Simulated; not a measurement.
## Response to strain in TiO2

Take TiO2 in the anatase structure (space group I4_1/amd, No. 141; a = 3.770 Å, c = 9.555 Å) as the base. Axes: x, y, z lie along a, b, c of the conventional cell.

Strains are applied to the cell and any free atomic positions relax; under biaxial strain the out-of-plane vector relaxes too.

Method: PBEsol/PAW, scalar-relativistic without spin-orbit coupling, earlier PAW set.

Notes on the quantities. energy relative to the base: free energy F.

```tsv
change	band gap	volume per atom	energy relative to the base	smallest direct gap
base	2.11 eV	11.32 Å³	0 meV/atom	2.44 eV
biaxial strain −4.24 %, plane normal [001], relaxed out of plane	2.54 eV	11.14 Å³	+35 meV/atom	2.84 eV
biaxial strain −3.66 %, plane normal [001], relaxed out of plane	2.51 eV	11.16 Å³	+26 meV/atom	2.78 eV
biaxial strain +0.75 %, plane normal [001], relaxed out of plane	2.04 eV	11.36 Å³	+1.1 meV/atom	2.40 eV
isotropic strain −5.69 %	2.24 eV	9.49 Å³	+0.255 eV/atom	2.71 eV
isotropic strain +0.20 %	2.11 eV	11.38 Å³	+0.3 meV/atom	2.43 eV
uniaxial strain ε_zz = +5.33 %	2.24 eV	11.92 Å³	+19 meV/atom	2.44 eV
tensor shear ε_xy = −3.20 %	2.07 eV	11.30 Å³	+8.7 meV/atom	2.31 eV
tensor shear ε_xz = +3.65 %	2.13 eV	11.30 Å³	+8.8 meV/atom	2.46 eV
```

No phonon test of stability was made. All final runs are without spin polarisation.
